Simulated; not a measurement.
TlBiSe₂ (R-3m, No. 166; structure not from a measured cell)

Level of theory: G0W0@PBEsol (plane waves, hard PAW, contour deformation, complete-basis limit).

Numerical settings: largest k mesh 6×6×6 (not extrapolated in the mesh).

Cell (fixed, not relaxed at this level and not confirmed as the measured one):

```yaml
crystal:
  lattice:
    - [2.14116, 1.23620, 7.58498]
    - [-2.14116, 1.23620, 7.58498]
    - [0.00000, -2.47240, 7.58498]
  atoms:
    - { symbol: Tl, position: [0.50000, 0.50000, 0.50000] }
    - { symbol: Bi, position: [0.00000, 0.00000, 0.00000] }
    - { symbol: Se, position: [0.73881, 0.73881, 0.73881] }
    - { symbol: Se, position: [0.26119, 0.26119, 0.26119] }
```

- band gap = 0.62 eV ± 0.04

Note: a quasiparticle level at a band edge is in doubt; the gap holds a correction of +0.30 eV to the complete basis.

A ± joins the spread of the basis fit and the last step in the k mesh; it leaves out the method's own miss.

Spin–orbit coupling is not included. It inverts the band edges at Γ and makes TlBiSe₂ a topological insulator, so the gap above is that of the uninverted bands and not comparable with the measured one.

The computed numbers hold no vibrational or temperature effects.
